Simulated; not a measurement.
A periodic model of amorphous Ge$_{10}$Sb$_{10}$Te$_{25}$: The frame is taken from the quench, at a set temperature of 495 K (mean kinetic temperature of the ramp that ends there 512 K), run with the CHGNet potential and a short-range wall. The volume is set by the preparation, not predicted. It is a model cell: composition and starting density were chosen by hand, and all elements were melted together. Levels lie close to the Fermi energy in this frame, and no moments were tried. The stretch lasted under a few ps.

```
CELL_PARAMETERS angstrom
     11.46895     0.00000     0.00000
      0.00000    11.46895     0.00000
      0.00000     0.00000    11.46895
ATOMIC_POSITIONS crystal
  Ge 0.12066 0.62996 0.34643
  Ge 0.97958 0.26649 0.01148
  Ge 0.63588 0.91024 0.59828
  Ge 0.55120 0.51217 0.50492
  Ge 0.73721 0.64908 0.75247
  Ge 0.12328 0.69877 0.90559
  Ge 0.17129 0.50979 0.14047
  Ge 0.25625 0.03306 0.95079
  Ge 0.93130 0.94553 0.42990
  Ge 0.78867 0.50312 0.13986
  Sb 0.37958 0.19036 0.54892
  Sb 0.00665 0.83370 0.04713
  Sb 0.73650 0.20176 0.44183
  Sb 0.65701 0.20427 0.13803
  Sb 0.79138 0.43153 0.73124
  Sb 0.53589 0.80104 0.92444
  Sb 0.31426 0.11334 0.31882
  Sb 0.29666 0.31210 0.16512
  Sb 0.31529 0.69916 0.20659
  Sb 0.14651 0.80478 0.71628
  Te 0.48434 0.02363 0.04333
  Te 0.22330 0.28725 0.93092
  Te 0.86040 0.75854 0.58151
  Te 0.52722 0.32317 0.33768
  Te 0.49509 0.72582 0.70609
  Te 0.16522 0.27927 0.44281
  Te 0.44443 0.39945 0.67898
  Te 0.80344 0.46126 0.50210
  Te 0.40850 0.56246 0.03300
  Te 0.94359 0.94162 0.81171
  Te 0.17236 0.83855 0.45923
  Te 0.10078 0.05361 0.13003
  Te 0.30742 0.99254 0.69603
  Te 0.76650 0.00874 0.26028
  Te 0.77106 0.72494 0.98917
  Te 0.99770 0.48019 0.86755
  Te 0.92899 0.35091 0.24228
  Te 0.67402 0.13145 0.67097
  Te 0.63373 0.37462 0.94781
  Te 0.55029 0.68343 0.35767
  Te 0.24816 0.51341 0.52540
  Te 0.81577 0.09248 0.96049
  Te 0.48699 0.93240 0.39117
  Te 0.94429 0.13642 0.58612
  Te 0.90277 0.69547 0.23385
```

Calculation: PBE, scalar-relativistic without spin-orbit coupling, PAW (unnamed code default set, large-core Te) (plane waves to 420 eV). Sampling: one k-point at (1/4, 1/4, 1/4); Fermi-Dirac width 0.05 eV; no spin polarisation. One k-point is coarse where levels lie close to the Fermi energy, as here: forces can move by some tenths of an eV/Å on a denser mesh.

What static pressure (without the ions' kinetic part) does the frame have on this sampling and cutoff?

1.82 GPa

Which atoms bear the largest forces, and how large is the r.m.s. force component?

Sb15 (2.37 eV/Å along [-0.06, -0.66, 0.75]), Ge6 (2.33 eV/Å along [0.26, -0.80, 0.54]), Te28 (1.76 eV/Å along [-0.04, 0.16, -0.99]), Sb17 (1.64 eV/Å along [-0.38, -0.70, -0.61]), Sb16 (1.48 eV/Å along [0.00, -0.09, 1.00]), Ge5 (1.40 eV/Å along [-0.38, 0.85, 0.37]), Te25 (1.36 eV/Å along [0.28, -0.29, -0.92]), Sb20 (1.34 eV/Å along [-0.16, 0.31, -0.94]). The r.m.s. component is 0.59 eV/Å.
